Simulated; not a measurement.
**A computed series for PbTiO3: response to strain**

Start from PbTiO3 in the cubic perovskite structure (space group Pm-3m, No. 221).

```yaml
crystal:
  lattice:
    - [3.93551, 0.00000, 0.00000]
    - [0.00000, 3.93551, 0.00000]
    - [0.00000, 0.00000, 3.93551]
  atoms:
    - { symbol: Pb, position: [0.00000, 0.00000, 0.00000] }
    - { symbol: Ti, position: [0.50000, 0.50000, 0.50000] }
    - { symbol: O, position: [0.00000, 0.50000, 0.50000] }
    - { symbol: O, position: [0.50000, 0.50000, 0.00000] }
    - { symbol: O, position: [0.50000, 0.00000, 0.50000] }
```

Cartesian axes are those of the cell as printed.

Strains are applied to the cell and any free atomic positions relax; under biaxial strain the out-of-plane vector relaxes too.

Levels (PAW, earlier PAW set): r2SCAN (500 eV, no SOC); HSE06 (420 eV, no spin-orbit coupling).

Band gaps by level, all at the geometries relaxed with r2SCAN:

```tsv
case	r2SCAN	HSE06
base	1.93 eV	2.74 eV
biaxial strain −0.87 %, plane normal [001], relaxed out of plane	1.88 eV	2.69 eV
biaxial strain −3.22 %, plane normal [110], relaxed out of plane	1.62 eV	2.37 eV
strain tensor (xx, yy, zz, yz, xz, xy) = (+0.65, −1.74, +0.44, +0.25, −0.34, +0.67) %	1.81 eV	2.62 eV
```

Single points use the geometry relaxed with r2SCAN. HSE06 gaps are upper bounds (no full band path). Spin-orbit coupling, missing from the scalar runs, can matter with Pb. Stability against distortions was not tested. The final runs are not spin-polarised. Many cubic perovskites are stable only at high temperature; tilts and polar distortions were not tested. This is not the structure that PbTiO3 has at room temperature and ambient pressure.
